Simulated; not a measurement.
Substrate model: C(100) 2x1 dimer surface, 2 rows of 3 dimers, 6 layers, bottom layer H-capped and fixed, every top atom capped by H; cell 10.1 x 7.5 Å; about 4 Å thick over the host's atoms, 24 atoms held. Method: PBE-D3(BJ) (plane waves to 420 eV, PAW). Sampling: 1x2x1 k points. The slab states were run without spin polarisation. A thicker slab, a larger cell or a denser mesh can move such energies by a tenth of an eV or more. No zero-point or entropy terms are included. Each state was relaxed from one prepared geometry.

One AlH3 a cell is brought to C(100)-2x1:H. Relaxed result near the molecule:

```
atom    x (Å)  y (Å)  z (Å)
------  -----  -----  -----
H(30)   3.130  3.145  7.375
H(62)   8.158  0.630  7.374
H(63)   5.674  0.628  7.372
C(64)   6.099  3.144  6.340
H(78)   8.173  3.144  7.369
H(79)   5.597  3.144  7.338
H(94)   8.158  5.658  7.374
H(95)   5.672  5.661  7.371
Al(a0)  6.151  3.213  9.374
H(a1)   6.814  1.765  9.452
H(a2)   4.563  3.356  9.515
H(a3)   7.068  4.518  9.428
```

Q: What is the adsorption energy against the free AlH3 and the slab before, and how much of it is dispersion?

A: -0.39 eV (negative: bound); the D3 term gives -0.27 eV of it. Its closest contacts to the rest of the cell: Al(a0)...H(79) 2.11 Å, H(a2)...H(79) 2.42 Å, H(a2)...H(30) 2.58 Å.

Here AlH3 is the monomer.
